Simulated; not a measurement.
Unnamed-code run on SnTe (P1, 2 atoms in the cell): self-consistent single point.

Level of theory: B3LYP, harder PAW files (source: dft) made with PBE (plane waves; the unnamed code).

```xyz
2
Lattice="0.0000 3.1858 3.1858 3.1858 0.0000 3.1858 3.1858 3.1858 0.0000" Properties=species:S:1:pos:R:3 pbc="T T T"
Sn     0.0038     0.0242     0.0494
Te     3.1820     3.1616     3.1364
```

Reference input (self-consistent single point, DFT, PBEsol, plane waves, harder PAW files (source: dft) made with PBE): basis.ecutwfc = 640 eV; kpoints.mp_grid.grid = 5 5 5; hamiltonian.xc = pbesol; hamiltonian.pseudopotentials = {kind: paw, source: dft}; scf.occupations.method = methfessel_paxton; scf.occupations.width = 0.1 eV. This run's input differs from it in these lines:

Unnamed-code input:
```diff
@@ -12,5 +12,5 @@
   mp_grid:
-    grid: [5, 5, 5]
+    grid: [3, 3, 3]
 hamiltonian:
-  xc: pbesol
+  xc: b3lyp
   pseudopotentials:
```

The program printed (abridged):

```
   [... inner SCF lines left out ...]
SCF 1 stopped early in 4 iterations: F = -16731.417259 eV  dr2 = 1.37e-4
Functional: x = 0.08 slater + 0.72 b88 + 0.2 exact, c = 0.19 vwn_rpa + 0.81 lyp
Exchange kernel: α = 0.2000, full range, Wigner–Seitz truncation, v(0) = 5026.6936 eV·Å³, q-mesh 3×3×3, nearest image of the exchange supercell L = 13.52 Å, …
SCF 2 stopped early in 7 iterations: F = -16737.622192 eV  dr2 = 1.24e-7
hybrid outer 1: dexx = +5.196e-3 eV, tail = 3.79e-6 eV
Exchange kernel: α = 0.2000, full range, Wigner–Seitz truncation, v(0) = 5026.6936 eV·Å³, q-mesh 3×3×3, nearest image of the exchange supercell L = 13.52 Å, …
SCF 3 converged in 5 iterations: F = -16737.622240 eV  dr2 = 1.40e-11
hybrid outer 2: dexx = +5.024e-8 eV, tail = 4.96e-10 eV, Δε = 8.54e-4 eV (about 1.41e-5 eV left of the loop's levels), ΔF = 9.28e-4 eV/Å (tail 1.25e-4)
hybrid SCF converged: 2 outer / 12 inner (+4 warm-up), last move |dexx| = 5.02e-8 eV, tail = 4.96e-10 eV
Stability not checked (fock_operator)
Free energy (F): -16737.622240 eV
Frozen-core exchange: fock
Internal energy: -16737.622240 eV  (E = F + TS)
E sigma→0 (E₀):  -16737.622240 eV
Fermi energy:    10.816055 eV
--- Forces (eV/Å), atoms counted from 1 ---
  atom   1  Sn     0.00907847     0.05682003     0.10686321
  atom   2  Te    -0.00908049    -0.05683493    -0.10689150
--- Stress (GPa, compression-positive) ---
        2.994225       0.004661       0.009415
        0.004661       3.074488       0.060209
        0.009415       0.060209       3.334947
  P = ⅓ Tr σ = 3.1346 GPa (31.346 kbar)
  The stress holds the Pulay correction. Without it, at fixed plane waves, as pw.x and ABINIT print it: P = 3.0874 GPa
```

The run converged, with 16 iterations in all over 3 SCF loops. Against the reference run the pressure goes from -1.62 to 3.13 GPa, the largest force goes from 0.040 to 0.121 eV/Å and the gap on the mesh goes from 0.887 to 2.388 eV. These changes mix the functional's effect with that of the coarser k-mesh. Neither mesh holds the L point, near which rock-salt SnTe has its smallest gap, so both gaps are too large for their functionals, and part of the rise comes from the mesh alone.

The starting cell comes from a database of computed structures (which also holds hypothetical and non-ambient phases and stackings), without a prior relaxation at this level. Its atoms were displaced at random from the sites of space group no. 225. Spin-orbit coupling is off. The pressure of about 3 GPa suggests that the cell is smaller than at equilibrium at this level, but its value isn't converged with the 3×3×3 k-mesh. The unnamed code's pressure includes its estimate of the finite-basis (Pulay) stress.

Cost on one core of a shared machine: roughly 90 s.
